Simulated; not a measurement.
The reference is AlAs in the zinc blende structure (space group F-43m, No. 216; a = 5.675 Å). Axes: x, y, z lie along the cube axes.

Modification: a pure shear with ε_yz = ε_zy = -0.0072, atoms relaxed at fixed cell.

Levels (PAW): PBEsol (420 eV, no SOC); r2SCAN (500 eV, spin-orbit coupling left out); HSE06 (420 eV, spin-orbit coupling left out).

One geometry, relaxed with PBEsol, under each level:

| level | band gap | lowest conduction level above the VBM at special points | pressure |
|---|---|---|---|
| PBEsol | 1.27 eV | X 1.27 eV; T 1.28 eV; Γ 1.84 eV; R 1.93 eV | 0.0 kbar |
| r2SCAN | [?] | [?] | [?] |
| HSE06 | 2.01 eV | X 2.01 eV; T 2.03 eV; Γ 2.82 eV | – |

Q: Give the withheld r2SCAN results.

A: 
- r2SCAN, band gap: 1.73 eV
- r2SCAN, lowest conduction level above the VBM at special points: X 1.73 eV; T 1.75 eV; Γ 2.57 eV; R 2.50 eV
- r2SCAN, pressure: 1.3 kbar

Single points use the geometry relaxed with PBEsol. Their cutoffs differ, which shifts pressures a little. The hybrid gap comes from the SCF mesh plus the semilocal run's edge points and a few special points and is an upper bound. The cells carry an imposed strain or load. Whether these cells are dynamically stable was not tested. Labels are those of the standard path for the cell's own space group.
